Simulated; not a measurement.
## K3Sb: pressure series

The parent structure is K3Sb (space group P6_3/mmc, No. 194; a = 6.015 Å, c = 10.677 Å).

Cell and atoms are relaxed at each pressure.

Method: PBEsol, PAW, 420 eV (without spin-orbit coupling).

| change | electron mass | smallest direct gap | density | c/a ratio |
|---|---|---|---|---|
| base | 0.091 mₑ along c, 0.13 mₑ across (at Γ) | 0.46 eV | 2.37 g/cm³ | 1.775 |
| pressure −2 GPa | – | – | 1.79 g/cm³ | 1.770 |
| pressure 0.3 GPa | 0.095 mₑ along c, 0.13 mₑ across (at Γ) | 0.50 eV | 2.43 g/cm³ | 1.773 |
| pressure 0.7 GPa | 0.10 mₑ along c, 0.14 mₑ across (at Γ) | 0.54 eV | 2.49 g/cm³ | 1.771 |
| pressure 1.5 GPa | 0.11 mₑ along c, 0.16 mₑ across (at Γ) | 0.62 eV | 2.61 g/cm³ | 1.766 |
| pressure 3 GPa | 0.12 mₑ along c, 0.18 mₑ across (at Γ) | 0.74 eV | 2.80 g/cm³ | 1.758 |
| pressure 5 GPa | 0.13 mₑ along c, 0.20 mₑ across (at Γ) | 0.85 eV | 3.00 g/cm³ | 1.749 |
| pressure 7.5 GPa | 0.15 mₑ along c, 0.23 mₑ across (at Γ) | 0.96 eV | 3.22 g/cm³ | 1.740 |
| pressure 10 GPa | 0.16 mₑ along c, 0.24 mₑ across (at Γ) | 1.04 eV | 3.41 g/cm³ | 1.732 |

With Sb present, leaving out spin-orbit coupling can change the band edges. Load acts through the strain it causes; cell and atoms are relaxed under it. Effective masses come from finite differences of ±0.01 Å⁻¹. Stability against distortions was not tested. No other phases were tried under pressure. The final runs are not spin-polarised.
